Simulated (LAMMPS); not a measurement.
SiC (zinc blende) at 3190 K and zero pressure, started from the melt, with several potentials, in cells of their own sizes.

Interatomic potentials used:
- MEAM SiC.meam: classical MD, pair style meam, file SiC.meam (LAMMPS)
- SiC.edip: classical MD, pair style edip/multi, file SiC.edip (LAMMPS)
- SiC.gw: classical MD, pair style gw, file SiC.gw (LAMMPS)
- SiC.vashishta: classical MD, pair style vashishta, file SiC.vashishta (LAMMPS); P. Vashishta, R. K. Kalia, A. Nakano, and J. P. Rino. J. Appl. Phys. 101, 103515 (2007).
- SiCGe.tersoff-Si(D)-C: classical MD, pair style tersoff, file SiCGe.tersoff (SiCGe.tersoff-Si(D)-C) (LAMMPS); Tersoff, Phys Rev B, 39, 5566 (1989)
- SiC_1994.tersoff: classical MD, pair style tersoff, file SiC_1994.tersoff (LAMMPS); Tersoff, Phys Rev B, 49, 16349 (1994)
- SiC_Erhart-Albe.tersoff: classical MD, pair style tersoff, file SiC_Erhart-Albe.tersoff (LAMMPS); Erhart and Albe, Phys Rev B, 71, 035211 (2005)

```csv
potential,state,volume,"first peak of g(r), C-Si",coordination number of C by Si,self-diffusion coefficient of Si (not corrected for cell size),mean vibrational frequency,rough cost (ms per atom and simulated ps)
SiC.edip,liquid,14.79 ± 0.02 Å³/atom,"1.97 Å, height 3.2",2.42 (counted to 2.50 Å),(1.35 ± 0.08) × 10^-4 cm²/s,14.8 THz,3 to 10
MEAM SiC.meam,liquid,12.44 ± 0.02 Å³/atom,"2.08 Å, height 4.4",3.85 (counted to 2.66 Å),(1.32 ± 0.05) × 10^-5 cm²/s,20.9 THz,10 to 30
SiC.gw,liquid,11.96 ± 0.02 Å³/atom,"1.91 Å, height 5.2",3.60 (counted to 2.42 Å),(1.87 ± 0.09) × 10^-5 cm²/s,16.5 THz,3 to 10
SiCGe.tersoff-Si(D)-C,liquid,14.42 ± 0.02 Å³/atom,"1.86 Å, height 3.2",1.69 (counted to 2.38 Å),(5.1 ± 0.5) × 10^-6 cm²/s,19.5 THz,3 to 10
SiC_1994.tersoff,"slow or partial motion within 240 ps, no clear phase",11.69 ± 0.03 Å³/atom,"1.95 Å, height 3.7",2.59 (counted to 2.38 Å),(9 ± 1) × 10^-7 cm²/s,20.6 THz,3 to 10
SiC_Erhart-Albe.tersoff,liquid,16.29 ± 0.02 Å³/atom,"1.87 Å, height 4.4",2.02 (counted to 2.42 Å),(5.0 ± 0.3) × 10^-6 cm²/s,18.4 THz,3 to 10
SiC.vashishta,liquid,15.22 ± 0.01 Å³/atom,"1.87 Å, height 5.0",-,(1.74 ± 0.03) × 10^-4 cm²/s,11.9 THz,10 to 30
```

Costs are rough: whole-run CPU time with set-up and analysis, from shared machines, in bands a factor of about three wide.

Caution: at ambient pressure real SiC sublimes or decomposes before or as it melts, so this liquid is the model's.

Caution (rows SiC.edip; SiCGe.tersoff-Si(D)-C; SiC_Erhart-Albe.tersoff; SiC.vashishta): a run this short can hold a crystal over, or a liquid under, the potential's own melting point, which these runs don't give.

Caution (row MEAM SiC.meam): enthalpy drifts during the constant-pressure average: a transition or slow ageing; fluctuation values are void.

Caution (row MEAM SiC.meam): this liquid lies under the melting point of about 3560 K that MEAM SiC.meam gives, so it is undercooled.

States go by the mean squared displacement: a species diffuses where it passes 1.5 Å², still rises and gives D over 1e-6 cm²/s; a crystal has left its structure where atoms lie 0.35 Å off their sites on average or a cubic box changes its shape by 3 %, or the axial ratios of another lie 8 % off the starting cell's, which the potential's own relaxation can also do.

Errors of D are the spread over four groups of atoms in one short run; a floor of about 5 %, a picked value, is safer.

Uncertainties are statistical and leave out the potential's own error.
